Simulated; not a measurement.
## A computed series for YN: pressure series

The reference is YN in the rock salt structure (space group Fm-3m, No. 225).

```xyz
2
Lattice="0.0000 2.4529 2.4529 2.4529 0.0000 2.4529 2.4529 2.4529 0.0000" Properties=species:S:1:pos:R:3 pbc="T T T"
Y      0.0000     0.0000     0.0000
N      2.4529     2.4529     2.4529
```

Cell and atoms are relaxed at each pressure.

All numbers come from DFT with PBE, PAW potentials and a 420 eV plane-wave cutoff, no spin-orbit coupling.

Notes on the quantities. hole mass: degenerate bands, along [100].

```tsv
case	band gap	smallest direct gap	width of the top valence band	hole mass
base	0.21 eV	0.61 eV	2.22 eV	0.17, 1.0, 1.0 mₑ (at Γ)
pressure −2 GPa	___	0.64 eV	2.19 eV	0.17, 1.0, 1.0 mₑ (at Γ)
pressure −1 GPa	___	0.62 eV	2.20 eV	0.17, 1.0, 1.0 mₑ (at Γ)
pressure 0.9 GPa	0.20 eV	0.59 eV	2.24 eV	–
pressure 2.1 GPa	0.19 eV	0.58 eV	2.25 eV	0.17, 1.0, 1.0 mₑ (at Γ)
pressure 4.5 GPa	0.17 eV	0.54 eV	2.29 eV	0.17, 1.0, 1.0 mₑ (at Γ)
pressure 9 GPa	0.12 eV	0.47 eV	___	0.17, 1.0, 1.0 mₑ (at Γ)
pressure 15 GPa	0.06 eV	0.39 eV	2.44 eV	0.16, 1.0, 1.0 mₑ (at Γ)
pressure 22.5 GPa	zero	–	–	–
pressure 30 GPa	zero	–	–	–
```

Task: Complete the table.

Result: 
- pressure −2 GPa, band gap: 0.23 eV
- pressure −1 GPa, band gap: 0.22 eV
- pressure 9 GPa, width of the top valence band: 2.36 eV

The mesh was chosen for an insulator and is coarse for the gapless case. Load acts through the strain it causes; cell and atoms are relaxed under it. Masses are band curvatures over ±0.01 Å⁻¹ around the edge. Whether these cells are dynamically stable was not tested. No other phases were tried under pressure. The final runs are not spin-polarised. A zero or small gap of YN can be the functional's error rather than a property of the material.
